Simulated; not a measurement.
Input:

```xyz
4
Lattice="-1.7140 1.7140 5.7949 1.7140 -1.7140 5.7949 1.7140 1.7140 -5.7949" Properties=species:S:1:pos:R:3 pbc="T T T"
Ta     1.7140     0.0000     5.7983
Ta     0.0000     0.0000     8.6957
As     1.7140     0.0000     0.9539
As     0.0000     0.0000     3.8514
```

Computed with PBEsol, rigid bands (plane waves, PAW, scalar-relativistic). Geometry: cell and atoms relaxed with PBEsol.

### Question
Is this a good metal at this level?

### Answer
No. TaAs is a semimetal: its valence and conduction bands touch near the Fermi level, where few states lie. On an 18×18×18 k-mesh, N(E_F) = 0.115 states/eV a cell at 300 K and the Drude plasma energy along the best axis is 1.14 eV, several times under that of a simple or noble metal.

Spin-orbit coupling is left out; it gaps the lines where the bands cross, but leaves Weyl points, so TaAs stays a semimetal.
